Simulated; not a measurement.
Structures of equal composition on the (111) surface of fcc Ni, ferromagnetic: a layer of Mn in place of the second plane; a layer of Mn in place of the third plane. The slabs share one bottom face, and each structure is named by its start. These are constructed structures in small cells; real faces may alloy, dewet or reconstruct in larger ones, and not all known structures of the face are among them. Slabs of about 10 Å with all that they carry, Fermi-Dirac smearing of 0.1 eV. Bottom of the slabs: a bare face, its two planes held. Relaxed from the named starts with such symmetry as they have, on meshes of like density; energies extrapolated to zero smearing; no spin-orbit coupling, no U. Both ran spin-polarised in 1x1 cells and ended ferromagnetic, with all Mn moments parallel to each other and to those of Ni. Antiparallel moments within the Mn layer need a larger cell and weren't tried; they could change the energies and the ranking.

Method: PBE (plane waves to 420 eV, PAW).

### Question
Rank these by energy per 1x1 cell (lowest first), as PBE gives it.

### Answer
a layer of Mn in place of the second plane (0.000 eV [spin, 4.5 μB a cell, 1.6 μB on Mn]), a layer of Mn in place of the third plane (0.099 eV [spin, 3.5 μB a cell, 0.9 μB on Mn])
